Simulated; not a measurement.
**Si on the 1x1 (0001) surface of hexagonal WC (cut with top plane W), one in a 2x2 cell, started at the site 'over C at depth 1.4 Å'**

Host crystal: hexagonal WC, a metal or without a clear band gap (PBE).

These are PBE (plane waves to 420 eV, PAW) values and carry that method's errors.

Set-up: 29 atoms, 8.4 Å thick at the start under the adsorbate (thin: gaps and levels are the slab's own); mesh 6x6x1; 0.1 eV smearing; dipole correction on; 12 atoms held, the rest relaxed; start symmetry kept, larger cells not searched; no spin, no spin-orbit, no U, no dispersion correction. At the end it is bonded to 3 W. In PBE it is, or lies within 0.03 eV of, the lowest of the starts that converged.

```json
{
 "adsorption_energy_against_an_atom_in_bulk_silicon": "-314 meV",
 "work_function_of_the_top_face": "5.21 eV",
 "change_of_the_work_function": "0.31 eV",
 "change_of_the_step_from_the_bottom_to_the_top_vacuum_level_against_the_clean_slab": "0.30 eV",
 "energy_released_by_relaxation": "0.55 eV",
 "height of the binding atom over the mean of the host atoms within 0.3 Å of the top one": "1.864 Å",
 "nearest_host_atoms_of_the_binding_atom": "W at 2.53 Å, W at 2.53 Å, W at 2.53 Å",
 "largest_move_of_a_host_atom": "0.04 Å",
 "cost": "around 5 core-minutes (rough)"
}
```

A negative adsorption energy means that the adsorbate is more stable on the surface than in its reference, here solid silicon, not a free Si atom.
